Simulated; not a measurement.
Base system: AlN in the wurtzite structure (space group P6_3mc, No. 186; a = 3.114 Å, c = 4.984 Å). Axes: x lies along a and z along c of the hexagonal cell.

One thing is altered: biaxial strain −2.49 %, plane normal [001], relaxed out of plane (Cartesian); in-plane vectors clamped, the third vector and the atoms free.

Levels (PAW): PBEsol (420 eV, scalar-relativistic without spin-orbit coupling); r2SCAN (500 eV, without spin-orbit coupling); HSE06 (420 eV, no spin-orbit coupling).

At the geometry relaxed with PBEsol, these levels gave the following band gaps, in shuffled order: (a) 5.95 eV, (b) 4.46 eV, (c) 5.21 eV.

### Question
Match each gap to its level.

### Answer
(a) HSE06; (b) PBEsol; (c) r2SCAN.

Single points use the geometry relaxed with PBEsol. No phonon test of stability was made.
